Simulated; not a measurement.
```
CELL_PARAMETERS angstrom
     13.74789     0.00000     0.00000
     -6.87394    11.90602     0.00000
      0.00000     0.00000    27.49000
ATOMIC_POSITIONS crystal
  S  0.19343 0.64953 0.32839
  S  0.29822 0.91163 0.32818
  S  0.14008 0.01715 0.32816
  S  0.24512 0.28039 0.32811
  S  0.35047 0.54389 0.32839
  S  0.45611 0.80657 0.32839
  S  0.40289 0.17449 0.32768
  S  0.50778 0.43836 0.32773
  S  0.61340 0.70178 0.32818
  S  0.71961 0.96473 0.32811
  S  0.56164 0.06942 0.32773
  S  0.66667 0.33333 0.32729
  S  0.77160 0.59711 0.32768
  S  0.87707 0.85992 0.32816
  S  0.82551 0.22840 0.32768
  S  0.93058 0.49222 0.32773
  S  0.03527 0.75488 0.32811
  S  0.98285 0.12293 0.32816
  S  0.08837 0.38660 0.32818
  Mo 0.17520 0.77190 0.38537
  Mo 0.28051 0.03437 0.38502
  Mo 0.12285 0.13999 0.38522
  Mo 0.22810 0.40330 0.38537
  Mo 0.33333 0.66667 0.38564
  Mo 0.43892 0.92966 0.38518
  Mo 0.38558 0.29738 0.38476
  Mo 0.49075 0.56108 0.38518
  Mo 0.59670 0.82480 0.38537
  Mo 0.70262 0.08819 0.38476
  Mo 0.54403 0.19262 0.38434
  Mo 0.64859 0.45597 0.38434
  Mo 0.75386 0.71949 0.38502
  Mo 0.86001 0.98286 0.38522
  Mo 0.80738 0.35141 0.38434
  Mo 0.91181 0.61442 0.38476
  Mo 0.01714 0.87715 0.38522
  Mo 0.96563 0.24614 0.38502
  Mo 0.07034 0.50925 0.38518
  S  0.19265 0.64936 0.44246
  S  0.29860 0.91215 0.44219
  S  0.14033 0.01699 0.44226
  S  0.24573 0.27981 0.44214
  S  0.35064 0.54329 0.44246
  S  0.45671 0.80735 0.44246
  S  0.40395 0.17456 0.44148
  S  0.50816 0.43733 0.44152
  S  0.61355 0.70140 0.44219
  S  0.72019 0.96591 0.44214
  S  0.56267 0.07083 0.44152
  S  0.66667 0.33333 0.44086
  S  0.77061 0.59605 0.44148
  S  0.87666 0.85967 0.44226
  S  0.82544 0.22939 0.44148
  S  0.92917 0.49184 0.44152
  S  0.03409 0.75427 0.44214
  S  0.98301 0.12334 0.44226
  S  0.08785 0.38645 0.44219
  S  0.98301 0.85967 0.55774
  S  0.92917 0.43733 0.55848
  S  0.08785 0.70140 0.55781
  S  0.24573 0.96591 0.55786
  S  0.87666 0.01699 0.55774
  S  0.03409 0.27981 0.55786
  S  0.19265 0.54329 0.55754
  S  0.35064 0.80735 0.55754
  S  0.14033 0.12334 0.55774
  S  0.29860 0.38645 0.55781
  S  0.45671 0.64936 0.55754
  S  0.61355 0.91215 0.55781
  S  0.40395 0.22939 0.55852
  S  0.56267 0.49184 0.55848
  S  0.72019 0.75427 0.55786
  S  0.50816 0.07083 0.55848
  S  0.66667 0.33333 0.55914
  S  0.82544 0.59605 0.55852
  S  0.77061 0.17456 0.55852
  Mo 0.96563 0.71949 0.61498
  Mo 0.91181 0.29738 0.61524
  Mo 0.07034 0.56108 0.61482
  Mo 0.22810 0.82480 0.61463
  Mo 0.86001 0.87715 0.61478
  Mo 0.01714 0.13999 0.61478
  Mo 0.17520 0.40330 0.61463
  Mo 0.33333 0.66667 0.61436
  Mo 0.12285 0.98286 0.61478
  Mo 0.28051 0.24614 0.61498
  Mo 0.43892 0.50925 0.61482
  Mo 0.59670 0.77190 0.61463
  Mo 0.38558 0.08819 0.61524
  Mo 0.54403 0.35141 0.61566
  Mo 0.70262 0.61442 0.61524
  Mo 0.49075 0.92966 0.61482
  Mo 0.64859 0.19262 0.61566
  Mo 0.80738 0.45597 0.61566
  Mo 0.75386 0.03437 0.61498
  S  0.98285 0.85992 0.67184
  S  0.93058 0.43836 0.67227
  S  0.08837 0.70178 0.67182
  S  0.24512 0.96473 0.67189
  S  0.87707 0.01715 0.67184
  S  0.03527 0.28039 0.67189
  S  0.19343 0.54389 0.67161
  S  0.35047 0.80657 0.67161
  S  0.14008 0.12293 0.67184
  S  0.29822 0.38660 0.67182
  S  0.45611 0.64953 0.67161
  S  0.61340 0.91163 0.67182
  S  0.40289 0.22840 0.67232
  S  0.56164 0.49222 0.67227
  S  0.71961 0.75488 0.67189
  S  0.50778 0.06942 0.67227
  S  0.66667 0.33333 0.67271
  S  0.82551 0.59711 0.67232
  S  0.77160 0.17449 0.67232
```

Level of theory: PBE+D3(BJ) (plane waves to 420 eV, PAW). Scalar-relativistic, without spin–orbit coupling; the runs are not spin-polarised; PBE gaps are too small against experiment. Its k-point mesh 3×3×1, Fermi–Dirac width 0.01 eV. A dipole correction is on.

Question: Name the layers and their stacking, and give its binding and gap.

Answer: 2 layers of MoS2, twisted by 13.2° from the antiparallel setting (MoS2 trigonal-prismatic (1H)).
| Item | Result |
|---|---|
| step of the vacuum level across the stack (top less bottom) | 0.00 eV |
| interaction energy of the frozen layers | -26.1 meV/Å² |
| interaction energy without the D3 term at this geometry | +6.5 meV/Å² |
| PBE gap over the mesh and listed points off it | 1.40 eV |
| valence and conduction edges under the vacuum level of the lower face | 5.55 and 4.15 eV |
